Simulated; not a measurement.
Input:

```yaml
crystal:
  lattice:
    - [7.90400, 0.00000, 0.00000]
    - [3.95200, 6.84507, 0.00000]
    - [3.95200, -2.28169, 3.26804]
  atoms:
    - { symbol: Cs, position: [0.00000, 0.00000, 0.00000] }
    - { symbol: Pb, position: [0.00000, 0.50000, 0.50000] }
    - { symbol: Cl, position: [0.00000, 0.50000, 0.00000] }
    - { symbol: Cl, position: [0.50000, 0.50000, 0.00000] }
    - { symbol: Cl, position: [0.50000, 0.00000, 0.00000] }
```

No spin polarisation.

Computed with plane-wave PAW DFT at the PBEsol level (unnamed code 420 eV), no spin-orbit coupling. Γ-centred 6×6×6 mesh, Fermi–Dirac width 0.05 eV.

**Question.** Predict the hole mass.

**Answer.** 0.17 mₑ (at the valence band maximum).

**Question.** What is the computed gap character?

**Answer.** Direct at T.

**Question.** What is the computed band gap?

**Answer.** 1.80 eV.

Spin-orbit coupling, missing from the scalar runs, can matter with Pb. The cells carry an imposed strain or load. Effective masses come from finite differences of ±0.01 Å⁻¹. No phonon test of stability was made. The cell was made from CsPbCl$_{3}$ in the cubic perovskite structure (space group Pm-3m, No. 221) by this change: biaxial strain −0.53 %, plane normal [111], relaxed out of plane. Many cubic perovskites are stable only at high temperature; tilts and polar distortions were not tested. This is not the structure that CsPbCl3 has at room temperature and ambient pressure.
